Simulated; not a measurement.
**InAs under a change: uniaxial stress, 8 GPa compression along x**

Base system: InAs in the zinc blende structure (space group F-43m, No. 216; a = 6.1866 Å). Axes: x, y, z lie along the cube axes.

The change: uniaxial stress, 8 GPa compression along x, with the cell and atoms free to relax against it.

Method: PBE, without spin-orbit coupling, earlier PAW set. Settings: 9×9×9 k-points, 0.05 eV Fermi–Dirac smearing.

```json
[
 {"quantity": "space group", "base": "F-43m (No. 216)", "changed": "I-4m2 (No. 119)", "shift": "–"},
 {"quantity": "shortest interatomic distance", "base": "5.062 bohr", "changed": "5.400 bohr", "shift": "+0.338 bohr"},
 {"quantity": "energy relative to the base (free energy F)", "base": "0 meV/atom", "changed": "+0.332 eV/atom", "shift": "+0.332 eV/atom"},
 {"quantity": "band gap", "base": "zero", "changed": "zero", "shift": "–"},
 {"quantity": "strain response (xx, yy, zz) (rough)", "base": "–", "changed": "(−53.81, +28.44, +28.44) %", "shift": "–"}
]
```

Final structure:

```
CELL_PARAMETERS angstrom
      0.00000     3.97310     3.97310
      1.42884     0.00000     3.97310
      1.42884     3.97310     0.00000
ATOMIC_POSITIONS crystal
  As 0.75000 0.75000 0.75000
  In 0.00000 0.00000 0.00000
```

A case with no gap was solved on a k-mesh chosen for an insulator, which is coarse for it. Without a gap, meshes like the base's 9×9×9 leave anisotropic stresses uncertain by several tenths of a GPa, and small strain energies with them. Beyond what the load breaks, stability against distortions was not tested. The final runs are not spin-polarised. Under uniaxial stress, 8 GPa compression along x the cell changed shape so far that it is another structure. A zero or small gap of InAs can be the functional's error rather than a property of the material.
